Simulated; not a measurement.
Input:

```
CELL_PARAMETERS angstrom
      3.99665     0.00000     0.00000
      0.00000     3.99665     0.00000
      0.00000     0.00000     3.99665
ATOMIC_POSITIONS crystal
  K  0.00000 0.00000 0.00000
  Ni 0.50000 0.50000 0.50000
  F  0.00000 0.50000 0.50000
  F  0.50000 0.00000 0.50000
  F  0.50000 0.50000 0.00000
```

Spin-polarised, with starting moments of sign K0 Ni+ F0 F0 F0.

Level of theory: PBEsol, without spin-orbit coupling. Settings: 8×8×8 k-points, 0.05 eV Fermi–Dirac smearing.

Question: Predict the gap character and smallest direct gap.

Answer: 
- Gap character: indirect, R → Γ
- Smallest direct gap: 0.76 eV

Load acts through the strain it causes; cell and atoms are relaxed under it. Whether these cells are dynamically stable was not tested. No Hubbard U is applied and the magnetic state is the run's own (KNiF3 ferromagnetic); small cells can't hold the antiferromagnetic order that many such compounds have, so gaps and moments can be off. Where the two band edges lie in opposite spin channels, the gap is a spin-flip gap. The cell was made from KNiF3 in the cubic perovskite structure (space group Pm-3m, No. 221; ferromagnetic) by this change: pressure 0.3 GPa. Many cubic perovskites are stable only at high temperature; tilts and polar distortions were not tested.
